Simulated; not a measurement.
A structure of (CdS)9/(CdSe)1 zinc blende (110) superlattice on CdS (CdS and CdSe held in this type, which need not be the stable form) off equilibrium:

```
CELL_PARAMETERS angstrom
      4.19022     0.00000     0.00000
      0.00000     5.92528     0.00000
      0.00000     0.00000    21.11298
ATOMIC_POSITIONS crystal
  Cd 0.00000 0.00000 0.00000
  S  0.50000 0.25000 0.00000
  Cd 0.50000 0.50000 0.09923
  S  0.00000 0.75000 0.09923
  Cd 0.00000 0.00000 0.19847
  S  0.50000 0.25000 0.19847
  Cd 0.50000 0.50000 0.29770
  S  0.00000 0.75000 0.29770
  Cd 0.00000 0.00000 0.39693
  S  0.50000 0.25000 0.39693
  Cd 0.50000 0.50000 0.49617
  S  0.00000 0.75000 0.49617
  Cd 0.00000 0.00000 0.59540
  S  0.50000 0.25000 0.59540
  Cd 0.50000 0.50000 0.69463
  S  0.00000 0.75000 0.69463
  Cd 0.00000 0.00000 0.79387
  S  0.50000 0.25000 0.79387
  Cd 0.50000 0.50000 0.89693
  Se 0.00000 0.75000 0.89693
```

The numbers are results of PBE (plane waves to 420 eV, PAW), not measurements. Scalar-relativistic, without spin–orbit coupling. Its k-point mesh 6×4×1, Fermi–Dirac width 0.01 eV.

Question: What forces act on the atoms (eV/Å, in the order given), and what is the pressure?

Answer: 
```tsv
atom	Fx	Fy	Fz
Cd1	0.000	0.185	0.230
S2	0.000	0.077	-0.210
Cd3	0.000	-0.001	-0.014
S4	0.000	-0.006	-0.002
Cd5	0.000	0.003	0.000
S6	0.000	-0.002	0.000
Cd7	0.000	0.001	0.000
S8	0.000	-0.001	0.000
Cd9	0.000	0.002	0.000
S10	0.000	-0.001	0.000
Cd11	0.000	0.001	0.000
S12	0.000	-0.001	0.000
Cd13	0.000	0.003	0.000
S14	0.000	-0.002	0.000
Cd15	0.000	-0.001	0.014
S16	0.000	-0.006	0.002
Cd17	0.000	0.185	-0.230
S18	0.000	0.077	0.210
Cd19	0.000	-0.836	0.000
Se20	0.000	0.322	0.000
```

Pressure: 0.40 GPa.
